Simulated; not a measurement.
Cost and result by functional for the adsorption energy of F on the 1x1 (110) surface of 3C silicon carbide (cut with top plane C + Si), one in a 2x2 cell, started at the site 'hollow C-C-Si-Si', in the program (plane waves, PAW). Single points on the PBE structure, on one kind of machine; costs are rough ratios of the slab run's core time (references not counted) to the cheapest single point. r2SCAN's cost holds its higher cutoff (500 against 420 eV). Differences are taken against r2SCAN for comparison alone: no measured value is at hand, so the table doesn't rank accuracy.

Set-up: 49 atoms, 7.7 Å thick at the start under the adsorbate (thin: gaps and levels are the slab's own); mesh 3x3x1; 0.01 eV smearing; dipole correction on; 24 atoms held, the rest relaxed; held to the start's symmetry, so lower structures may exist; spin-polarised, ending with about 1.0 μB a cell; orders that need a larger cell were not tried, no spin-orbit, no U, no dispersion correction. At the end it is bonded to Si. In PBE it is, or lies within 0.03 eV of, the lowest of the starts that converged. These notes are the PBE run's. RPBE: The program's check for a lower electronic state was not made. r2SCAN: The program's check for a lower electronic state was not made. Adsorption energies are against ½ F2(g). A negative adsorption energy means that the adsorbate is more stable on the surface than in its reference.

| functional | relative cost | adsorption energy (eV) | less r2SCAN (eV) |
|---|---|---|---|
| RPBE | 1 | -4.01 | 0.50 |
| r2SCAN | 2 | -4.51 | 0.00 |
| PBE (the relaxed run's value) | – | -4.14 | 0.37 |

The values span 0.50 eV, while the single points' costs differ by a factor of roughly 2. Differences are of unrounded values.

The program is an electronic-structure code.
